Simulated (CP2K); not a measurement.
A self-consistent single point of a (111) slab of ZrO2 (cut from a parent of space group no. 225; 6 atoms in the cell) with CP2K.

Method: PBE, GPW, DZVP-MOLOPT-SR-GTH basis, GTH-PBE potentials (GTH_POTENTIALS) in CP2K.

The change in words: vacuum of 5 angstrom (first run: 14 Å). Reference geometry:
```
CELL_PARAMETERS angstrom
      3.61717     0.00000     0.00000
      1.80859     3.13256     0.00000
      0.00000     0.00000    18.43010
ATOMIC_POSITIONS crystal
  O  0.33333 0.33333 0.37981
  O  0.00000 0.00000 0.45994
  O  0.66667 0.66667 0.54006
  O  0.33333 0.33333 0.62019
  Zr 0.66667 0.66667 0.41987
  Zr 0.00000 0.00000 0.58012
```

Reference input (self-consistent single point, DFT PBE, GPW, DZVP-MOLOPT-SR-GTH basis, GTH-PBE potentials (GTH_POTENTIALS)): CUTOFF = 500 Ry; REL_CUTOFF = 50 Ry; SMEAR/METHOD = FERMI_DIRAC; ELECTRONIC_TEMPERATURE = 116.05 K; KPOINTS/SCHEME = MONKHORST-PACK 4 4 1; GAMMA_CENTERED = T; XC_FUNCTIONAL = PBE; O/BASIS_SET = DZVP-MOLOPT-SR-GTH; O/POTENTIAL = GTH-PBE-q6; Zr/BASIS_SET = DZVP-MOLOPT-SR-GTH; Zr/POTENTIAL = GTH-PBE-q12; METHOD = GPW. This run's input differs from it in these lines:

```diff
@@ -66,3 +66,3 @@
       B 1.80858500 3.13256100 0.00000000
-      C 0.00000000 0.00000000 18.43009800
+      C 0.00000000 0.00000000 9.43011600
       PERIODIC XYZ
@@ -71,8 +71,8 @@
       SCALED
-      O        0.33333300     0.33333300     0.37981300
-      O        0.00000000     0.00000000     0.45993800
-      O        0.66666700     0.66666700     0.54006200
-      O        0.33333300     0.33333300     0.62018700
-      Zr       0.66666700     0.66666700     0.41987300
-      Zr       0.00000000     0.00000000     0.58012100
+      O        0.33333300     0.33333300     0.26510800
+      O        0.00000000     0.00000000     0.42170300
+      O        0.66666700     0.66666700     0.57829700
+      O        0.33333300     0.33333300     0.73489200
+      Zr       0.66666700     0.66666700     0.34340100
+      Zr       0.00000000     0.00000000     0.65658700
     &END COORD
```

The program printed (abridged):

```
 SCF WAVEFUNCTION OPTIMIZATION

  Step     Update method      Time    Convergence         Total energy    Change
     1 NoMix/Diag. 0.20E+00      -     2.09571536      -158.9168305767 -1.59E+02
     2 Broy./Diag. 0.20E+00      -     0.12102031      -152.2514121843  6.67E+00
     3 Broy./Diag. 0.20E+00      -     0.28958100      -156.3284126621 -4.08E+00
     4 Broy./Diag. 0.20E+00      -     0.07102054      -159.7622294218 -3.43E+00
     5 Broy./Diag. 0.20E+00      -     0.07389518      -158.1648998086  1.60E+00
     6 Broy./Diag. 0.20E+00      -     0.01983751      -158.7182911382 -5.53E-01
   [... 25 lines left out ...]
    32 Broy./Diag. 0.20E+00      -     0.00000037      -158.7901029067 -6.06E-06
    33 Broy./Diag. 0.20E+00      -     0.00000031      -158.7901046698 -1.76E-06
    34 Broy./Diag. 0.20E+00      -     0.00000014      -158.7901022393  2.43E-06
    35 Broy./Diag. 0.20E+00      -     0.00000005      -158.7901020433  1.96E-07
  *** SCF run converged in    35 steps ***

  Overlap energy of the core charge distribution:               0.00000000000067
  Self energy of the core charge distribution:               -338.96291348807404
  Core Hamiltonian energy:                                     85.30011265374577
  Hartree energy:                                             120.85699958182050
  Exchange-correlation energy:                                -25.98430079081430
  Electronic entropic energy:                                  -0.00000000000000
  Fermi energy:                                                 0.16268636281936

  Total energy:                                              -158.79010204332138
  Total energy (extrapolated to T->0):                       -158.79010204332138

                     Mulliken Population Analysis

   [... lines left out ...]

 STRESS| Analytical stress tensor [bar]
 STRESS|                        x                   y                   z
 STRESS|      x       -1.07129153835E+05   8.74486836305E+00   3.41846543840E-01
 STRESS|      y        8.74486836305E+00  -1.07139731653E+05   9.68106362029E-02
 STRESS|      z        3.41846543840E-01   9.68106362029E-02  -2.92499960696E+04
 STRESS| 1/3 Trace                                            -8.11729605190E+04
```

The run converged in 35 iterations. Against the reference run the free energy drops by 2.0 meV/atom, the largest force goes from 1.048 to 1.036 eV/Å and the gap on the mesh hardly changes (3.714 to 3.708 eV).

The starting cell has typed, rounded lattice constants, without a prior relaxation at this level. The slab is cut from that crystal, and its faces are unrelaxed. Its lattice was rescaled by up to half a per cent. Spin polarisation is off, though cut faces can carry moments; a gap of a slab can lie between surface states. Values carry the incompleteness of an atom-centred basis. Forces in this geometry exceed 1 eV/Å.

Cost on one core of a shared machine: roughly 2 min.
